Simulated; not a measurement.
# BP under a change: In on a P site, symmetric start

Base system: a 16-atom supercell of BP in the zinc blende structure (space group F-43m, No. 216; a = 4.5202 Å) at its relaxed geometry.

Perturbation: a neutral In on a P site, symmetric start, atoms relaxed at fixed cell.

All numbers come from PBEsol, no spin-orbit coupling. k-mesh 5×5×5 (Γ-centred); smearing 0.01 eV (Fermi–Dirac).

```tsv
quantity	base	changed	shift
pressure	0.0 GPa	9.0 GPa	+9.05 GPa
energy gained by relaxation	–	1.85 eV	–
```

Final structure:

```
InB8P7
1.0
    0.00000     4.52021     4.52021
    4.52021     0.00000     4.52021
    4.52021     4.52021     0.00000
In P B
1 7 8
Direct
  0.37500   0.37500   0.37500
  0.37513   0.37513   0.87487
  0.37513   0.87487   0.37513
  0.37513   0.87487   0.87487
  0.87487   0.37513   0.37513
  0.87487   0.37513   0.87487
  0.87487   0.87487   0.37513
  0.87500   0.87500   0.87500
  0.99957   0.99957   0.99957
  0.99957   0.99957   0.50129
  0.99957   0.50129   0.99957
  0.96328   0.51224   0.51224
  0.50129   0.99957   0.99957
  0.51224   0.96328   0.51224
  0.51224   0.51224   0.96328
  0.51224   0.51224   0.51224
```

Cost of the whole job for the changed cell (relaxation, final SCF and bands): around 110 core-seconds (rough).

The magnetic state is the one reached from the starting moments; the real material's order can differ, and small cells can't hold many antiferromagnetic ones. In so small a cell the defect repeats every few ångströms: this is an ordered compound, not a dilute defect. A case with no gap was solved on a k-mesh chosen for an insulator, which is coarse for it. The defect started on the symmetric site and kept its symmetry, so it may sit on a saddle. Seeded moments were not kept for In on a P site. The defect cell is spin-polarised and ends with 0.1 μB.
